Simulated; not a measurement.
Consider MoS$_{2}$ in the 3R-MoS2 type structure (space group R3m, No. 160; a = 3.116 Å, c = 17.358 Å (hexagonal axes); layered, stacked along the Cartesian z axis).

Computed with PBEsol-D3(BJ), spin-orbit coupling left out, earlier PAW set.

Base values:

| Item | Result |
|---|---|
| Band gap | 0.50 eV |
| Smallest direct gap | 1.87 eV |
| Gap character | indirect, T → Γ–S₀ (56 % along) |

Perturbation: every lattice vector is stretched by 4.45 %; the atoms relax in the strained cell.

### Question
What happens to the energy relative to the base?

### Answer
The energy goes up by 71 meV/atom.

### Question
What happens to the band gap?

### Answer
The band gap falls by 0.135 eV, from 0.50 eV to 0.37 eV.

### Question
What happens to the smallest direct gap?

### Answer
The smallest direct gap drops by 0.456 eV to 1.42 eV.

### Question
How does this affect the gap character?

### Answer
The gap character changes from indirect, T → Γ–S₀ (56 % along) to indirect, T → k = (0.167, -1/2, -0.167) in the run's primitive reciprocal basis.

Gaps are read on the SCF mesh and a high-symmetry path. Whether these cells are dynamically stable was not tested.
